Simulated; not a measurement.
F on the unreconstructed (001) (indexed on the two-atom tetragonal cell) surface of TiAl (top plane Al), one in a 1x1 cell, energies for each (8.0 Å²). Energies are against ½ F2(g), without zero-point or thermal terms; each row is named by its start, over which symmetry holds the F atom. The fourfold hollow is not compared.

The numbers are results of PBE (plane waves to 420 eV, PAW), not measurements.

Q: Which of these two sites binds F more strongly?
A) top Al
B) bridge Al-Al (span 2.8 Å)

A: B, bridge Al-Al (span 2.8 Å). Adsorption energies: bridge Al-Al (span 2.8 Å) -4.43 eV; top Al -4.00 eV.
